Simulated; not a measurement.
**monolayer 1H WSe2: the defect Au adatom (outside the sheet) started on Se**

These are PBE, PAW (plane waves to 420 eV) values and carry that method's errors. Set-up: 48-site cell; 3×3×1 Γ-centred k-points; start: bound to Se, open side; no spin–orbit coupling; relaxed from one start, so a lower configuration may exist.

Neighbours after relaxation, in Å: of the Au atom: Se 2.53.

The name describes the start; the neighbours show where the atoms ended.

```json
[
 {"charge": "0", "moment (μB)": "1.0", "point group": "Cs", "largest move off a lattice site (Å)": "0.03"}
]
```

Point groups are those of the whole cell at tolerances of 0.03 and 0.1 Å ("near" where only the looser one holds); none is given for unsettled states.
